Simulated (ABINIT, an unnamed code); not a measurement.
An ABINIT input for a self-consistent single point of SbPt (P6_3/mmc, 4 atoms in the cell) (DFT, LDA (PW92), plane waves, norm-conserving pseudopotentials (PseudoDojo nc-sr-04 LDA standard)):

```
# SbPt, PseudoDojo nc-sr-04 LDA standard
pp_dirpath "./"
pseudos "Sb.upf, Pt.upf"
acell 3*1.0 Angstrom
rprim
         4.1452736596    0.0000000790    0.0000000000
        -2.0726368982    3.5899122553    0.0000000000
         0.0000000000    0.0000000000    5.4965480000
natom 4
ntypat 2
znucl 51 78
typat 1 1 2 2
xcart
         3.9167159210    2.2613170909    7.7902277631
        -0.0000000862    4.5226340324    2.5967425877
         0.0000000000    0.0000000000    5.1934851754
         0.0000000000    0.0000000000    0.0000000000
ecut 42
occopt 3
tsmear 0.1 eV
nband 42
kptopt 1
ngkpt 8 8 5
nshiftk 1
shiftk 0 0 0
nstep 80
tolvrs 1.0e-10
prtwf 0
prtden 0
prtvol 1
```

Task: Translate this input to the unnamed code.

Result: One input that does it (others would too):

Unnamed-code input:
```yaml
crystal:
  lattice:
    - [4.14527400, 0.00000000, 0.00000000]
    - [-2.07263700, 3.58991200, 0.00000000]
    - [0.00000000, 0.00000000, 5.49654800]
  atoms:
    - { symbol: Sb, position: [0.66666700, 0.33333300, 0.75000000] }
    - { symbol: Sb, position: [0.33333300, 0.66666700, 0.25000000] }
    - { symbol: Pt, position: [0.00000000, 0.00000000, 0.50000000] }
    - { symbol: Pt, position: [0.00000000, 0.00000000, 0.00000000] }
basis:
  ecutwfc: 420.0
kpoints:
  mp_grid: { grid: [8, 8, 5] }
hamiltonian:
  xc: lda
  pseudopotentials: { paw: { folder: ./paw }, kind: paw }
scf:
  occupations: { method: fermi_dirac, width: 0.1 }
output:
  forces: true
  eigenvalues: true
  stress: true
```

Basis, cutoffs, solver keys and any potentials are the target program's own. This input uses DFT, LDA (PW92), plane waves, PAW files made with PBE. LDA parametrisations can differ slightly between programs. Both were run: pressure -1.61 GPa in ABINIT and -1.76 in the unnamed code. The unnamed code's pressure is the one without its finite-basis correction.

On the unnamed code: the starting cell comes from a database of computed structures (which also holds hypothetical and non-ambient phases and stackings), without a prior relaxation at this level. Its lattice was rescaled by a random factor within 2.5 % of one. Spin polarisation is off.

On ABINIT: the starting cell comes from a database of computed structures (which also holds hypothetical and non-ambient phases and stackings), without a prior relaxation at this level. Its lattice was rescaled by a random factor within 2.5 % of one. Spin polarisation is off.
